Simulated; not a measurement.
# CaSe: response to strain

Consider CaSe in the rock salt structure (space group Fm-3m, No. 225; a = 5.869 Å). Axes: x, y, z lie along the cube axes.

Strains are applied to the cell and any free atomic positions relax; under biaxial strain the out-of-plane vector relaxes too.

Level of theory: DFT with PBEsol, PAW potentials and a 420 eV plane-wave cutoff, scalar-relativistic without spin-orbit coupling.

Notes on the quantities. energy relative to the base: free energy F.

```json
[
 {"biaxial strain, plane normal [001], relaxed out of plane (%)": "-3", "energy relative to the base (meV/atom)": "20.9"},
 {"biaxial strain, plane normal [001], relaxed out of plane (%)": "-2.5", "energy relative to the base (meV/atom)": "14.2"},
 {"biaxial strain, plane normal [001], relaxed out of plane (%)": "-2", "energy relative to the base (meV/atom)": "?"},
 {"biaxial strain, plane normal [001], relaxed out of plane (%)": "-1.5", "energy relative to the base (meV/atom)": "4.9"},
 {"biaxial strain, plane normal [001], relaxed out of plane (%)": "-1", "energy relative to the base (meV/atom)": "2.1"},
 {"biaxial strain, plane normal [001], relaxed out of plane (%)": "-0.5", "energy relative to the base (meV/atom)": "0.5"},
 {"biaxial strain, plane normal [001], relaxed out of plane (%)": "0", "energy relative to the base (meV/atom)": "0.0"}
]
```

### Question
Fit ΔE = Aε² + Bε³ (ε in %) to the rows shown and predict the withheld row.

### Answer
Least squares on the printed values gives A = 2.02 and B = -0.10 meV/atom (largest residual 0.0 meV/atom); this predicts 8.9 meV/atom, and the run gives 8.9 meV/atom, in agreement.

Stability against distortions was not tested.
